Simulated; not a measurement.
## Response to strain in AgCl

Consider AgCl in the rock salt structure (space group Fm-3m, No. 225; a = 5.447 Å). Axes: x, y, z lie along the cube axes.

Strains are applied to the cell and any free atomic positions relax; under biaxial strain the out-of-plane vector relaxes too.

Level of theory: PBEsol, no spin-orbit coupling.

```csv
"biaxial strain, plane normal [001], relaxed out of plane (%)",out-of-plane strain (%)
0,0.00
0.5,-0.59
1,-1.16
1.5,-1.71
2,?
2.5,-2.74
3,-3.22
```

**Question.** Fit ε⊥ = −νε + γε² (strains in %) to the rows shown and predict the withheld row.

**Answer.** Least squares on the printed values gives ν = 1.20 (the biaxial Poisson response) and γ = 0.044 (largest residual 0.00 %); this predicts -2.23 %, and the run gives -2.23 %, in agreement.

Whether these cells are dynamically stable was not tested.
